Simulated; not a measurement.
F on the 1x1 (001) surface of TiAl3 (cut with top plane 2 Al), one in a 2x2 cell, energies for each (59.2 Å²). Energies are against ½ F2(g), without zero-point or thermal terms; each row is named by its start.

All values below come from PBE (plane waves to 420 eV, PAW).

### Question
Which site binds most strongly?
A. bridge Al-Al (span 2.7 Å)
B. top Al

### Answer
A, bridge Al-Al (span 2.7 Å). Adsorption energies: bridge Al-Al (span 2.7 Å) -4.19 eV; top Al -4.12 eV.
